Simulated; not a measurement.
Take Hf3N4 (space group I-43d, No. 220; a = 6.6511 Å) as the base. Axes: x, y, z lie along the cube axes.

Level of theory: PBEsol (plane waves to 420 eV, PAW, scalar-relativistic without spin-orbit coupling).

Strains are applied to the cell and any free atomic positions relax.

One change was made to it. Results:

```csv
quantity,base,after
gap character,direct at Γ,direct at Γ
band gap,1.02 eV,0.93 eV
energy relative to the base (free energy F),0 meV/atom,+12 meV/atom
```

Task: Which of these changes matches the shifts?
(A) tensor shear ε_xy = +1.88 %
(B) isotropic strain −3.08 %
(C) uniaxial strain ε_xx = +1.44 %
(D) strain tensor (xx, yy, zz, yz, xz, xy) = (+0.59, −1.61, −0.82, −1.28, −0.06, +1.00) %

Result: D, strain tensor (xx, yy, zz, yz, xz, xy) = (+0.59, −1.61, −0.82, −1.28, −0.06, +1.00) %. For comparison, the energy relative to the base in the other runs: uniaxial strain ε_xx = +1.44 % gives +3.0 meV/atom; isotropic strain −3.08 % gives +82 meV/atom; tensor shear ε_xy = +1.88 % gives +6.6 meV/atom.

With Hf present, leaving out spin-orbit coupling can change the band edges. Whether these cells are dynamically stable was not tested. k-point labels follow each cell's own Brillouin zone.

The program is a quantum-chemistry and plane-wave code.
